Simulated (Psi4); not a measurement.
Psi4 1.11, B3LYP/def2-tzvp, scf_type pk: Na(OH) ([OH][Na]), 3 atoms. The geometry is a generated start, not checked to be a minimum at this level.

- task: energy
- method: b3lyp
- basis: def2-tzvp
- memory: 7 GB
- e_convergence: 1e-08
- d_convergence: 1e-07
- guess: auto, which took SAD (default)
- diis_max_vecs: 10 (default)
- scf_initial_accelerator: adiis (default)
- dft_radial_points: 75 (default)
- dft_spherical_points: 302 (default)
- basis functions: 69
- grid points: 65790

```xyz
3

Na    -0.9972    -0.7468    -0.8397
O      0.2783     0.0014     0.2181
H      0.7188     0.7454     0.6215
```

The reference run uses exact four-centre integrals (scf_type = pk). Each setting ran once; only counts and results are compared.

Measured:

```tsv
setting	energy against the reference
scf_type = cd, cholesky_tolerance = 1e-06	−0.022 meV/atom
scf_type = cd, cholesky_tolerance = 1e-05	−0.029 meV/atom
scf_type = cd, cholesky_tolerance = 0.001	−7.9 meV/atom
scf_type = cd, cholesky_tolerance = 0.01	−110 meV/atom
```

**Question.** How far does the result lie from the reference with scf_type = cd, cholesky_tolerance = 0.0001 (default)?

**Answer.** energy against the reference: −0.30 meV/atom. Total energies are compared; such shifts often cancel in part in energy differences.
